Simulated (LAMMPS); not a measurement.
System: a symmetric tilt boundary about [001] in Ag (fcc), boundary plane (310).

Computed with classical MD, pair style eam, the elements' _u3.eam files (universal-3 set of Foiles, Baskes and Daw); code LAMMPS.

Σ5, energy 0.67 J/m² at 0 K; heated in steps, 60 ps sampled at each, free outer surfaces; steps at which the grains lost their order are left out.

```
T (K)  disordered width (Å)  disordered share in the grains
-----  --------------------  ------------------------------
618                     1.4                            0.00
864                     2.7                            0.00
988                       …                            0.00
1112                      …                            0.01
```

Task: Complete the blanks.

Result: 
- 1112, disordered width (Å): 8.3
- 988, disordered width (Å): 4.4
